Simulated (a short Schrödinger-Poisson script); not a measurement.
Stack: MOS inversion layer, HfO2 on p-type Si(100), at 400 K.

```tsv
layer	material	thickness (nm)	Na (cm⁻³)
1	HfO2	11.4	-
2	Si	580	5.4e17
```

Constants are typed, rounded textbook-type inputs, not results; the design itself was drawn at random and stands for no fabricated device. HfO2: permittivity 22, conduction-band edge (eV) 1.55, gap (eV) 5.7, electron mass (mₑ) 0.2. Si: permittivity 11.7, conduction-band edge (eV) 0, gap (eV) 1.124, Nv at 300 K (cm⁻³) 3.1e19.

Channel valleys (confinement mass, in-plane density-of-states mass, number): Δ2 0.916, 0.19, 2; Δ4 0.19, 0.417, 4. At the gate the conduction-band edge of layer 1 lies 1.62 eV − eVg above the Fermi level of the channel; the field vanishes at the back. Gaps are held at their typed values at every temperature. Mesh 0.03 nm at interfaces.

Solved with a short Schrödinger-Poisson script written for these runs: 1D Poisson equation in equilibrium, electrons quantum, Hartree (BenDaniel-Duke, 12 states a valley, the channel's in-plane mass for all, wave functions ending at the dielectric), parabolic valleys, classical holes, full ionisation, no traps, pinning or gate leakage.

The same stack at other levels of the model or other numerical settings:

```
run                                          sheet density of all electrons at Vg = 1.8 V (cm⁻²)  sheet density of all electrons at Vg = 0.6 V (cm⁻²)  capacitance at Vg = 1.8 V (μF/cm²)  centroid of the channel electrons at Vg = 1.8 V (nm)  rough cost against the base
-------------------------------------------  ---------------------------------------------------  ---------------------------------------------------  ----------------------------------  ----------------------------------------------------  ---------------------------
base                                                                                     1.24e13                                              2.14e12                                1.44                                                  1.43                      about 1
electrons treated as classical, Boltzmann                                                1.48e13                                              3.02e12                                1.63                                                  0.43                         0.04
electrons treated as classical, Fermi-Dirac                                              1.43e13                                              2.96e12                                1.56                                                  0.61                          0.2
mesh six times as coarse                                                                 1.24e13                                              2.15e12                                1.44                                                  1.43                          0.3
one subband a valley                                                                     1.24e13                                              2.11e12                                1.44                                                  1.39                          0.6
```

The classical rows ignore confinement, and Boltzmann statistics overrate the density once the band edge passes the Fermi level.
